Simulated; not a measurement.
Start of a relaxation of a (6,0) AlN nanotube:

```
CELL_PARAMETERS angstrom
     17.00000     0.00000     0.00000
      0.00000    17.00000     0.00000
      0.00000     0.00000     5.41439
ATOMIC_POSITIONS crystal
  Al 0.67559 0.50000 0.66667
  N  0.65207 0.58780 0.83333
  N  0.67559 0.50000 0.33333
  Al 0.58780 0.65207 0.66667
  N  0.50000 0.67559 0.83333
  Al 0.65207 0.58780 0.16667
  N  0.58780 0.65207 0.33333
  Al 0.41220 0.65207 0.66667
  N  0.34793 0.58780 0.83333
  Al 0.50000 0.67559 0.16667
  N  0.41220 0.65207 0.33333
  Al 0.32441 0.50000 0.66667
  N  0.34793 0.41220 0.83333
  Al 0.34793 0.58780 0.16667
  N  0.32441 0.50000 0.33333
  Al 0.41220 0.34793 0.66667
  N  0.50000 0.32441 0.83333
  Al 0.34793 0.41220 0.16667
  N  0.41220 0.34793 0.33333
  Al 0.58780 0.34793 0.66667
  N  0.65207 0.41220 0.83333
  Al 0.50000 0.32441 0.16667
  N  0.58780 0.34793 0.33333
  Al 0.65207 0.41220 0.16667
```

These are PBE (plane waves to 420 eV, PAW) values and carry that method's errors. Mesh 1×1×6. No spin polarisation. One-dimensional cell, images about 11 Å apart. A hypothetical model, rolled from the flat sheet. Fermi–Dirac width 0.02 eV. Atoms and the period are free.

What does it relax into, and how much energy is released?

The free energy falls by 0.950 eV a period.

```
CELL_PARAMETERS angstrom
     17.00000     0.00000     0.00000
      0.00000    17.00000     0.00000
      0.00000     0.00000     5.33832
ATOMIC_POSITIONS crystal
  Al 0.67655 0.50000 0.66883
  N  0.65996 0.59235 0.83117
  N  0.68471 0.50000 0.33117
  Al 0.58828 0.65290 0.66883
  N  0.50000 0.68471 0.83117
  Al 0.65290 0.58828 0.16883
  N  0.59235 0.65996 0.33117
  Al 0.41172 0.65290 0.66883
  N  0.34004 0.59235 0.83117
  Al 0.50000 0.67655 0.16883
  N  0.40765 0.65996 0.33117
  Al 0.32345 0.50000 0.66883
  N  0.34004 0.40765 0.83117
  Al 0.34710 0.58828 0.16883
  N  0.31529 0.50000 0.33117
  Al 0.41172 0.34710 0.66883
  N  0.50000 0.31529 0.83117
  Al 0.34710 0.41172 0.16883
  N  0.40765 0.34004 0.33117
  Al 0.58828 0.34710 0.66883
  N  0.65996 0.40765 0.83117
  Al 0.50000 0.32345 0.16883
  N  0.59235 0.34004 0.33117
  Al 0.65290 0.41172 0.16883
```
